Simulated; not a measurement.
Base system: Cs2AgBiBr6 (space group Fm-3m, No. 225; a = 11.479 Å). Axes: x, y, z lie along the cube axes.

Level of theory: PBE (PAW, no SOC).

Base values:

The band gap is 1.33 eV and the shortest interatomic distance comes out as 2.854 Å.

Now apply this change: biaxial strain −3.00 %, plane normal [001], relaxed out of plane (Cartesian); in-plane vectors clamped, the third vector and the atoms free.

**Question.** How does this affect the in-plane stress, band gap, ratio −ε⊥/ε∥ and shortest interatomic distance?

**Answer.** The mean in-plane stress (compression positive) amounts to +1.3 GPa; the band gap shrinks by 0.21 eV to 1.12 eV; the ratio −ε⊥/ε∥ amounts to 1.06; the shortest interatomic distance falls by 0.131 Å to 2.723 Å.

With Bi present, leaving out spin-orbit coupling can change the band edges. No phonon test of stability was made.
